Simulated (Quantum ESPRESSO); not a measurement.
## Quick settings and what they miss: BaP₃ (C2/m, 8 atoms in the cell)

Self-consistent single point.

```
CELL_PARAMETERS angstrom
      5.90416    -3.86964     0.00000
      5.90416     3.86964     0.00000
     -1.83238     0.00000     4.42676
ATOMIC_POSITIONS crystal
  Ba 0.82615 0.82615 0.68458
  Ba 0.17385 0.17385 0.31542
  P  0.59042 0.59042 0.97625
  P  0.40958 0.40958 0.02375
  P  0.18682 0.64836 0.29170
  P  0.81318 0.35164 0.70830
  P  0.35164 0.81318 0.70830
  P  0.64836 0.18682 0.29170
```

Method of the run: PBEsol, GBRV 1.5 ultrasoft (PBESOL) pseudopotentials (plane waves; Quantum ESPRESSO).

Base settings: ecutwfc = 40 Ry; ecutrho = 200 Ry; occupations = smearing; smearing = gaussian; degauss = 0.0036749 Ry; potentials = {Ba: ba_pbesol_v1.uspp.F.UPF, P: p_pbesol_v1.5.uspp.F.UPF}; K_POINTS = automatic 3 3 4 1 1 1; conv_thr = 1e-08 Ry; mixing_beta = 0.3.

Tight run (finer mesh or higher cutoff; not a proven limit): ecutwfc: 40 Ry → 56 Ry; ecutrho: 200 Ry → 280 Ry; conv_thr: 1e-08 Ry → 7.3e-11 Ry; K_POINTS: automatic 3 3 4 1 1 1 → automatic 5 5 6 1 1 1. It gave top of the valence band (on the code's own zero) 7.29 eV; gap on the k-point mesh 0.53 eV; pressure -1.68 GPa; largest force (vector length) 0.260 eV/Å.

Quick runs, as changes from the base:
- A: the base itself
- B: ecutwfc: 40 Ry → 24 Ry; ecutrho: 200 Ry → 120 Ry; pseudopotentials: {Ba: ba_pbesol_v1.uspp.F.UPF, P: p_pbesol_v1.5.uspp.F.UPF} → {Ba: ba_lda_v1.uspp.F.UPF, P: p_lda_v1.5.uspp.F.UPF}; K_POINTS: automatic 3 3 4 1 1 1 → automatic 1 1 1 1 1 1 [LDA (PZ)]
- C: ecutwfc: 40 Ry → 32 Ry; ecutrho: 200 Ry → 160 Ry; smearing: gaussian → marzari-vanderbilt; degauss: 0.0036749 Ry → 0.0147 Ry; K_POINTS: automatic 3 3 4 1 1 1 → automatic 2 2 2 1 1 1

Dashes: energy of B, another energy zero; gap of B, left out as unsure on this mesh or at this smearing; time of B, under 30 s.

Gaps are read on each run's own mesh, which may miss the band edges.

† marks runs with another functional, U, potentials or spin treatment: their distance from the tight run is not a convergence error alone.

The count of work is k-points × plane waves × bands × iterations; it is no time. Core times come from one kind of shared machine and are given to one figure; runs under 30 s give none.

The starting cell comes from a database of computed structures (which also holds hypothetical and non-ambient phases and stackings), without a prior relaxation at this level. Its lattice was rescaled by a random factor within 2.5 % of one. The shifted mesh does not hold Γ, so a gap read on it misses any band edge there.

```
run  energy less tight (meV/atom)  pressure less tight (GPa)  largest miss in a force vector (eV/Å)  gap on the mesh less tight (eV)  count of work / tight  core time / tight (rough)
---  ----------------------------  -------------------------  -------------------------------------  -------------------------------  ---------------------  -------------------------
A                             1.0                      -0.04                                  0.011                            0.104                   0.14                        0.2
B†                              –                      -1.82                                  0.500                                –                 0.0049                          –
C                            -3.9                      -0.07                                  0.115                            0.728                  0.025                        0.1
```

Among the runs at the tight run's level, the energy misses run from 1.0 to 3.9 meV/atom.

Left out of this page: 3 runs of the series outside the window shown, repeating another row's setting, or not comparable.
